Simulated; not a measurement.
We look at the surface energy of the Ta(110) slab, the mean of its two faces. Reaction: 16 Ta (bcc) → cell A.

A: a slab of Ta (bcc, Im-3m) cut along (110), 16 atoms, oblique cell of 3.32 × 2.88 Å (7.8 Å²), symmetry Cmme within 0.02 Å, 35.0 Å thick under 16 Å of vacuum, in-plane vectors held at the crystal's; planes from bottom to top: Ta × 16; all atoms within 0.5 Å of the crystal's sites, in a cell too small to show a reconstruction; spin state with PBE: run without spin.

The program with PAW potentials; structures come from PBE relaxations, nuclei static, no net charge. The program runs with its default PAW set. Other levels take these structures. The lattices are those relaxed with PBE, so at other levels the solids can be strained, which adds to the spread. A dispersion term (D3(BJ), or D4 for r2SCAN) was computed beside these levels and is taken off wherever the name lacks it. The PAW files were made for PBE and serve at the other functionals too. Space groups of crystals are read within 0.01 Å. The runs are scalar-relativistic, without spin-orbit coupling.

Measured surface energy, not of this face alone: 2.90 J/m² (averaged over many facets (from liquid surface tension); as tabulated in arXiv:1904.00263). It is no value for one ideal face, so it sets the scale and ranks no level.

### Question
What do the levels (PBE, RPBE, r2SCAN) give beside the measured value?

### Answer
| Method | computed (J/m²) | computed less measured |
|---|---|---|
| PBE | 2.37 | -0.53 |
| RPBE | 2.23 | -0.67 |
| r2SCAN | 2.58 | -0.32 |

The levels shown span 0.35 J/m², from RPBE (2.23) to r2SCAN (2.58).
